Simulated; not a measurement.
Input and output of a self-consistent single point for CaCd2Sb2 (P-3m1, 5 atoms in the cell) (unnamed code).

Level of theory: LDA (PW92), default PAW files made with PBE (plane waves; the unnamed code).

```
Ca(CdSb)2
1.0
    4.68925     0.00000     0.00000
   -2.34462     4.06101     0.00000
    0.00000     0.00000     8.11251
Ca Cd Sb
1 2 2
Direct
  0.00000   0.00000   0.00000
  0.33333   0.66667   0.63000
  0.66667   0.33333   0.37000
  0.33333   0.66667   0.26000
  0.66667   0.33333   0.74000
```

Reference input (self-consistent single point, DFT, LDA (PW92), plane waves, default PAW files made with PBE): basis.ecutwfc = 420 eV; kpoints.mp_grid.grid = 6 6 3; hamiltonian.xc = lda; hamiltonian.pseudopotentials = {kind: paw} (the program's default PAW files); scf.occupations.method = fermi_dirac; scf.occupations.width = 0.1 eV. This run's input differs from it in these lines:

Unnamed-code input:
```diff
@@ -14,3 +14,3 @@
 kpoints:
-  mp_grid: { grid: [6, 6, 3] }
+  mp_grid: { grid: [16, 16, 8] }
 hamiltonian:
```

Log, with long lists cut:

```
SCF iter   1: F=—  HF=-30681.980843 eV  |F-HF|=—  |Δ(HF+E_count)|=         —  Δρ=7.26e-3  dr2=6.02e-2  ethr=1.77e-3  ⟨swp⟩=9.6  Hψ=45289  notcnv=0
all-band conjugate gradients solve this SCF's bands
preconditioner: auto → Kerker (q_TF=auto, 2.445 Å⁻¹)
SCF iter   2: F=—  HF=-30681.969894 eV  |F-HF|=—  |Δ(HF+E_count)|=   1.09e-2  Δρ=3.27e-3  dr2=1.70e-2  ethr=7.53e-5  ⟨swp⟩=2.4  Hψ=17296  notcnv=0
   [... lines left out ...]
SCF iter   6: F=—  HF=-30681.966202 eV  |F-HF|=—  |Δ(HF+E_count)|=   1.56e-5  Δρ=6.66e-5  dr2=2.37e-5  ethr=1.58e-7  ⟨swp⟩=2.2  Hψ=16713  notcnv=0
SCF iter   7: F=—  HF=-30681.966202 eV  |F-HF|=—  |Δ(HF+E_count)|=   7.78e-7  Δρ=2.30e-5  dr2=2.52e-6  ethr=2.97e-8  ⟨swp⟩=2.0  Hψ=12065  notcnv=0
SCF iter   8: F=—  HF=-30681.966201 eV  |F-HF|=—  |Δ(HF+E_count)|=   1.91e-7  Δρ=8.94e-6  dr2=5.10e-7  ethr=3.15e-9  ⟨swp⟩=2.8  Hψ=17047  notcnv=0
SCF iter   9: F=-30681.966201 eV  HF=-30681.966201 eV  |F-HF|=1.80e-8  |Δ(HF+E_count)|=   6.19e-8  Δρ=4.04e-6  dr2=3.22e-8  ethr=1.25e-10  ⟨swp⟩=4.0  Hψ=40944  notcnv=0
SCF 1 converged in 9 iterations: F = -30681.966201 eV  dr2 = 3.22e-8
Free energy (F): -30681.966201 eV
Internal energy: -30681.960473 eV  (E = F + TS)
E sigma→0 (E₀):  -30681.963337 eV
Entropy (-TS):   -0.005728 eV (-1.146 meV/atom)
Fermi energy:    8.752178 eV
--- Forces (eV/Å), atoms counted from 1 ---
  atom   1  Ca     0.00000000     0.00000000     0.00000000
  atom   2  Cd    -0.00000000     0.00000000     0.01569588
  atom   3  Cd     0.00000000    -0.00000000    -0.01569588
  atom   4  Sb    -0.00000000     0.00000000    -0.43137722
  atom   5  Sb     0.00000000    -0.00000000     0.43137722
--- Stress (GPa, compression-positive) ---
       -3.573368      -0.000000      -0.000000
        0.000000      -3.573368       0.000000
       -0.000000       0.000000      -5.327647
  P = ⅓ Tr σ = -4.1581 GPa (-41.581 kbar)
  The stress holds the Pulay correction. Without it, at fixed plane waves, as pw.x and ABINIT print it: P = -4.1799 GPa
```

The run converged in 9 iterations. Against the reference run the free energy goes down by 5.0 meV/atom, the pressure hardly changes (-4.13 to -4.16 GPa) and the largest force moves little (0.427 to 0.431 eV/Å).

The starting cell was generated: these elements placed on a structure prototype, without a prior relaxation; it need not be a known phase or ordering of this composition. With a pressure of about -4 GPa the cell is away from its equilibrium volume at this level. The unnamed code's pressure includes its estimate of the finite-basis (Pulay) stress. The run gives no clean gap (levels at the Fermi energy touch, overlap or are partly filled at this smearing), which alone does not show that the compound is a metal.

Cost on one core of a shared machine: roughly 90 s.
